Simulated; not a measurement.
Start of a relaxation of (BeTe)6/(MgSe)6 zinc blende (001) superlattice on MgSe (MgSe held in this type, which need not be the stable form):

```xyz
24
Lattice="4.2393 0.0000 0.0000 0.0000 4.2393 0.0000 0.0000 0.0000 34.2369" Properties=species:S:1:pos:R:3 pbc="T T T"
Be     0.0000     0.0000     0.0000
Te     2.1197     0.0000     1.3543
Be     2.1197     2.1197     2.7087
Te     0.0000     2.1197     4.0630
Be     0.0000     0.0000     5.4174
Te     2.1197     0.0000     6.7717
Be     2.1197     2.1197     8.1261
Te     0.0000     2.1197     9.4804
Be     0.0000     0.0000    10.8348
Te     2.1197     0.0000    12.1891
Be     2.1197     2.1197    13.5435
Te     0.0000     2.1197    14.8978
Mg     0.0000     0.0000    16.3244
Se     2.1197     0.0000    17.8231
Mg     2.1197     2.1197    19.3218
Se     0.0000     2.1197    20.8205
Mg     0.0000     0.0000    22.3193
Se     2.1197     0.0000    23.8180
Mg     2.1197     2.1197    25.3167
Se     0.0000     2.1197    26.8154
Mg     0.0000     0.0000    28.3142
Se     2.1197     0.0000    29.8129
Mg     2.1197     2.1197    31.3116
Se     0.0000     2.1197    32.8103
```

The numbers are results of PBE (plane waves to 420 eV, PAW), not measurements. Scalar-relativistic, without spin–orbit coupling. Its k-point mesh 6×6×1, Fermi–Dirac width 0.01 eV.

Held fixed: cell quantities a, b, angles; free forces relaxed under 0.02 eV/Å.

Q: What does it relax into, and how much energy is released?

A: The energy falls by 0.498 eV, and the end has space group Pmm2, which the start had and the run cannot lower.

```xyz
24
Lattice="4.2393 0.0000 0.0000 0.0000 4.2393 0.0000 0.0000 0.0000 34.2498" Properties=species:S:1:pos:R:3 pbc="T T T"
Be     0.0000     0.0000    -0.1254
Te     2.1196     0.0000     1.2133
Be     2.1196     2.1196     2.5591
Te     0.0000     2.1196     3.9087
Be     0.0000     0.0000     5.2592
Te     2.1196     0.0000     6.6072
Be     2.1196     2.1196     7.9580
Te     0.0000     2.1196     9.3062
Be     0.0000     0.0000    10.6572
Te     2.1196     0.0000    12.0054
Be     2.1196     2.1196    13.3631
Te     0.0000     2.1196    14.6946
Mg     0.0000     0.0000    16.4926
Se     2.1196     0.0000    17.9958
Mg     2.1196     2.1196    19.5019
Se     0.0000     2.1196    20.9960
Mg     0.0000     0.0000    22.4988
Se     2.1196     0.0000    23.9946
Mg     2.1196     2.1196    25.4957
Se     0.0000     2.1196    26.9911
Mg     0.0000     0.0000    28.4924
Se     2.1196     0.0000    29.9868
Mg     2.1196     2.1196    31.4866
Se     0.0000     2.1196    33.0019
```
